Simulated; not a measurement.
A structure of antipolar orthorhombic HfO2 with one O vacancy, 48 sites off equilibrium:

```yaml
crystal:
  lattice:
    - [10.21160, 0.00000, 0.00000]
    - [0.00000, 10.09349, 0.00000]
    - [0.00000, 0.00000, 5.26872]
  atoms:
    - { symbol: Hf, position: [0.38541, 0.09958, 0.44988] }
    - { symbol: Hf, position: [0.87913, 0.11575, 0.46590] }
    - { symbol: Hf, position: [0.12038, 0.88479, 0.53291] }
    - { symbol: Hf, position: [0.62607, 0.88407, 0.53839] }
    - { symbol: Hf, position: [0.37198, 0.87878, 0.95878] }
    - { symbol: Hf, position: [0.87357, 0.88566, 0.96669] }
    - { symbol: Hf, position: [0.12804, 0.11810, 0.03381] }
    - { symbol: Hf, position: [0.63099, 0.11563, 0.03193] }
    - { symbol: Hf, position: [0.11334, 0.39031, 0.52971] }
    - { symbol: Hf, position: [0.62924, 0.38463, 0.53940] }
    - { symbol: Hf, position: [0.36922, 0.61717, 0.47135] }
    - { symbol: Hf, position: [0.86850, 0.62052, 0.46576] }
    - { symbol: Hf, position: [0.12010, 0.61678, 0.03657] }
    - { symbol: Hf, position: [0.62277, 0.61803, 0.03430] }
    - { symbol: Hf, position: [0.38603, 0.39036, 0.99516] }
    - { symbol: Hf, position: [0.87541, 0.38439, 0.96595] }
    - { symbol: O, position: [0.49795, 0.47972, 0.27112] }
    - { symbol: O, position: [0.99462, 0.48072, 0.26015] }
    - { symbol: O, position: [0.99924, 0.52590, 0.74036] }
    - { symbol: O, position: [0.50104, 0.52311, 0.74672] }
    - { symbol: O, position: [0.25364, 0.49743, 0.75790] }
    - { symbol: O, position: [0.75032, 0.52138, 0.76062] }
    - { symbol: O, position: [0.24593, 0.47791, 0.24722] }
    - { symbol: O, position: [0.74608, 0.47812, 0.23775] }
    - { symbol: O, position: [0.25142, 0.02754, 0.72921] }
    - { symbol: O, position: [0.75140, 0.02294, 0.74027] }
    - { symbol: O, position: [0.25274, 0.97600, 0.24938] }
    - { symbol: O, position: [0.75125, 0.97888, 0.26196] }
    - { symbol: O, position: [0.00235, 0.98067, 0.24052] }
    - { symbol: O, position: [0.50213, 0.97538, 0.23600] }
    - { symbol: O, position: [0.50146, 0.01939, 0.75945] }
    - { symbol: O, position: [0.00169, 0.02256, 0.76349] }
    - { symbol: O, position: [0.81290, 0.28834, 0.63046] }
    - { symbol: O, position: [0.18637, 0.71080, 0.37192] }
    - { symbol: O, position: [0.68680, 0.71177, 0.37084] }
    - { symbol: O, position: [0.43444, 0.70787, 0.12803] }
    - { symbol: O, position: [0.94123, 0.71383, 0.13144] }
    - { symbol: O, position: [0.06318, 0.29020, 0.86661] }
    - { symbol: O, position: [0.55635, 0.28537, 0.86534] }
    - { symbol: O, position: [0.06328, 0.21460, 0.36776] }
    - { symbol: O, position: [0.55772, 0.21380, 0.36398] }
    - { symbol: O, position: [0.43824, 0.78986, 0.62273] }
    - { symbol: O, position: [0.93851, 0.79043, 0.63040] }
    - { symbol: O, position: [0.19197, 0.78344, 0.86157] }
    - { symbol: O, position: [0.68947, 0.78818, 0.87044] }
    - { symbol: O, position: [0.31264, 0.21751, 0.14112] }
    - { symbol: O, position: [0.81113, 0.21267, 0.13169] }
```

These are PBE (plane waves to 420 eV, PAW) values and carry that method's errors. Spin–orbit coupling is left out. Its k-point mesh 2×2×4, Fermi–Dirac width 0.01 eV.

**Question.** What forces act on the atoms (eV/Å, in the order given), and what is the pressure?

**Answer.** 
| atom | Fx | Fy | Fz |
|---|---|---|---|
| Hf1 | -1.224 | 2.100 | 0.928 |
| Hf2 | 0.201 | 0.332 | -0.166 |
| Hf3 | 0.801 | 0.642 | -0.081 |
| Hf4 | -0.289 | 0.430 | -0.106 |
| Hf5 | -0.005 | 0.853 | -0.038 |
| Hf6 | 0.181 | 0.359 | 0.075 |
| Hf7 | 1.078 | 0.936 | -0.244 |
| Hf8 | -0.895 | 0.694 | 0.161 |
| Hf9 | 1.958 | -0.992 | 0.501 |
| Hf10 | -1.581 | -0.642 | 0.063 |
| Hf11 | -0.002 | -1.104 | 0.253 |
| Hf12 | 0.256 | -0.535 | 0.007 |
| Hf13 | 0.741 | -0.906 | -0.187 |
| Hf14 | -0.334 | -0.639 | 0.006 |
| Hf15 | -1.141 | -1.498 | -1.570 |
| Hf16 | 0.177 | -0.177 | -0.028 |
| O17 | 0.466 | 0.575 | 0.198 |
| O18 | -0.422 | 0.245 | -0.251 |
| O19 | -0.368 | 0.499 | 0.120 |
| O20 | 0.297 | 0.583 | 0.061 |
| O21 | -0.402 | 1.390 | 0.358 |
| O22 | 0.120 | 0.297 | 0.076 |
| O23 | -0.216 | 0.561 | -0.128 |
| O24 | 0.184 | 0.161 | -0.111 |
| O25 | -0.233 | -0.792 | 0.015 |
| O26 | 0.119 | -0.108 | -0.098 |
| O27 | -0.358 | -0.573 | -0.103 |
| O28 | 0.262 | -0.276 | 0.099 |
| O29 | -0.229 | -0.358 | -0.068 |
| O30 | 0.627 | -0.574 | -0.314 |
| O31 | 0.201 | -0.225 | 0.137 |
| O32 | -0.296 | -0.211 | -0.071 |
| O33 | 0.043 | -0.021 | -0.022 |
| O34 | -0.072 | 0.137 | 0.052 |
| O35 | 0.194 | 0.097 | 0.102 |
| O36 | 0.130 | 0.076 | -0.094 |
| O37 | -0.277 | 0.223 | -0.039 |
| O38 | -0.744 | 0.130 | 0.320 |
| O39 | 0.994 | -0.204 | 0.454 |
| O40 | -0.622 | -0.490 | -0.021 |
| O41 | 0.813 | -0.288 | -0.168 |
| O42 | 0.189 | -0.124 | -0.041 |
| O43 | -0.183 | -0.024 | -0.035 |
| O44 | -0.156 | -0.045 | 0.112 |
| O45 | 0.169 | 0.063 | 0.107 |
| O46 | -0.320 | -0.524 | -0.185 |
| O47 | 0.168 | -0.054 | -0.041 |

Pressure: 1.35 GPa.
